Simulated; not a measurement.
LaGaO3 (Imma, No. 74, 10 atoms in the cell; start mp-556983; a measured phase of this formula has another space group), treated with dielectric-dependent PBEsol hybrid (plane waves, PAW).

Numerical settings: plane-wave cutoff 460 eV, 6×6×6 k mesh, Fermi–Dirac smearing 0.01 eV, exact-exchange fraction 0.196 as found, scalar-relativistic PAW data made under PBE.

Cell (relaxed with PBEsol):

```
CELL_PARAMETERS angstrom
     -2.73312     3.86700     2.76541
      2.73312    -3.86700     2.76541
      2.73312     3.86700    -2.76541
ATOMIC_POSITIONS crystal
  La 0.75706 0.00706 0.75000
  La 0.24294 0.99294 0.25000
  Ga 0.00000 0.50000 0.50000
  Ga 0.50000 0.50000 0.00000
  O  0.20719 0.00000 0.70719
  O  0.79281 0.00000 0.29281
  O  0.79281 0.50000 0.79281
  O  0.20719 0.50000 0.20719
  O  0.67224 0.42224 0.25000
  O  0.32776 0.57776 0.75000
```

Q: Give the computed band gap and smallest direct gap on the k points sampled.

A: 
* **band gap**: 5.36 eV (on the SCF k mesh)
* **smallest direct gap on the k points sampled**: 5.50 eV

Note: cell and atoms aren't relaxed at this level (largest force component 0.05 eV/Å, pressure -3.2 GPa).

Spin–orbit coupling is not included.

The computed numbers hold no vibrational or temperature effects.

The result took roughly 15 core-minutes.

A start named mp-… is a Materials Project structure, which need not be a measured phase.
